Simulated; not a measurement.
```
CELL_PARAMETERS angstrom
      0.25821     5.30423     5.35552
      0.32818    -5.07138     5.12358
      5.52636    -5.22705     0.18883
ATOMIC_POSITIONS crystal
  Hf 0.27040 0.94488 0.03824
  Hf 0.76280 0.45050 0.05849
  Hf 0.20616 0.45906 0.97257
  La 0.71216 0.99077 0.97163
  Hf 0.67579 0.00305 0.46739
  Ta 0.18875 0.51778 0.43851
  Hf 0.75453 0.49261 0.54765
  Hf 0.23268 0.98496 0.53456
  O  0.34136 0.06573 0.29450
  O  0.87581 0.54726 0.31626
  O  0.22818 0.64926 0.60800
  O  0.74421 0.17702 0.60925
  O  0.52948 0.35005 0.11757
  O  0.05709 0.83479 0.12288
  O  0.08936 0.28920 0.82021
  O  0.59139 0.80327 0.77327
  O  0.88945 0.67372 0.69695
  O  0.31855 0.17133 0.68890
  O  0.91283 0.08407 0.36299
  O  0.41624 0.56258 0.38305
  O  0.24545 0.78555 0.87757
  O  0.72139 0.35592 0.84654
  O  0.58992 0.86360 0.24502
  O  0.09802 0.39504 0.20801
```

Values marked by level come from PBE (plane waves to 420 eV, PAW); PBE with spin-orbit coupling (plane waves to 420 eV, PAW). Geometries and values that name no level are of the first. Values not marked SOC have no spin–orbit coupling; the runs are not spin-polarised; PBE gaps are too small against experiment. Its k-point mesh 4×4×4, Fermi–Dirac width 0.01 eV.

Task: Give the composition and order of this alloy cell, and its volume, bond lengths and gap.

Result: A 24-atom cell of (Hf,La,Ta)OO started in the polar orthorhombic (Pca2_1) structure, site fractions Hf 0.750, La 0.125, Ta 0.125, short-range order -0.15 in the first shell of the mixed sites (0 is random, a negative value favours unlike neighbours), space group P1 at the end.
```
Property                                                                                                                                                                                                                      Result
--------------------------------------------------  --------------------------------------------------------------------------------------------------------------------------------------------------------------------------------
volume per atom                                                                                                                                                                                                             12.39 Å³
Hf–O bonds                                                                                                                                                                              2.177 Å on average, from 1.975 to 2.469 (41)
La–O bonds                                                                                                                                                                               2.518 Å on average, from 2.289 to 3.131 (8)
O–Ta bonds                                                                                                                                                                               2.024 Å on average, from 1.904 to 2.223 (6)
check of the structure type                         not passed: over a tenth of the atoms count other neighbours than the ideal type within 1.2 times their shortest bond (scaled by covalent radii), so no mixing enthalpy is given
PBE gap over the mesh and listed points off it                                                                                                                                                                               3.94 eV
PBE+SOC gap over the mesh and listed points off it                                                                                                                                                                           3.87 eV
```
